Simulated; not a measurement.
BN: element substitutions

Base system: BN in the zinc blende structure (space group F-43m, No. 216; a = 3.6057 Å).

Each row replaces one element on all its sites; cell and atoms are relaxed.

Calculations: unnamed code, PBEsol, PAW, cutoff 420 eV, no SOC.

```csv
change,band gap,shortest interatomic distance
base,4.30 eV,156.1 pm
B → Al,3.19 eV,189.6 pm
B → Ge,zero,204.6 pm
B → Be,zero,170.1 pm
```

No phonon test of stability was made. As relaxed here, GeN and BeN are hypothetical phases, not in the database extracts checked. The final runs are not spin-polarised. An odd electron count without spin: GeN and BeN. This is not the structure that AlN has at room temperature and ambient pressure.
